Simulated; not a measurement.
System: CrSBr (Pmmn, No. 59; cell taken from a computed entry). Method: HSE06+SOC (PAW).

Run with plane-wave cutoff 460 eV, 6×4×4 k mesh (along the axes of the cell as run), Fermi–Dirac smearing 0.01 eV, spin-polarised start, PAW data made under PBE.

Cell (relaxed with PBEsol):

```cif
data_Br2Cr2S2
_chemical_formula_sum 'Cr2 S2 Br2'
_space_group_name_H-M_alt 'P 1'
_space_group_IT_number 1
_cell_length_a 3.48666
_cell_length_b 4.66118
_cell_length_c 8.37124
_cell_angle_alpha 90.000
_cell_angle_beta 90.000
_cell_angle_gamma 90.000
loop_
_space_group_symop_operation_xyz
  'x, y, z'
loop_
_atom_site_label
_atom_site_type_symbol
_atom_site_fract_x
_atom_site_fract_y
_atom_site_fract_z
_atom_site_occupancy
Cr1 Cr 0.50000 0.00000 0.87841 1
Cr2 Cr 0.00000 0.50000 0.12159 1
S1 S 0.50000 0.50000 0.93255 1
S2 S 0.00000 0.00000 0.06745 1
Br1 Br 0.00000 0.00000 0.66650 1
Br2 Br 0.50000 0.50000 0.33350 1
```

Give the computed band gap and smallest direct gap on the k points sampled.


* **band gap**: 1.91 eV (on the SCF k mesh) (indirect)
* **smallest direct gap on the k points sampled**: 1.98 eV

Measured, for comparison: band gap 1.5 ± 0.2 eV (150 K, no zero-point or thermal correction, scanning tunnelling spectroscopy, bulk; as tabulated in Telford et al. (2020), arXiv:2005.06110). Computed (rounded) less measured: band gap +0.41 eV.

Note: the magnetic order run is ferromagnetic, within and between layers, and was assumed, not searched for or taken from measurement (at low temperature, bulk CrSBr's ferromagnetic layers couple antiferromagnetically); cell and atoms aren't relaxed at this level (largest force component 0.34 eV/Å, pressure 3.2 GPa); the cell has widely spaced layers and the level no dispersion term, so their spacing and the moduli can rest on weak binding.

Computed values are for the static lattice.
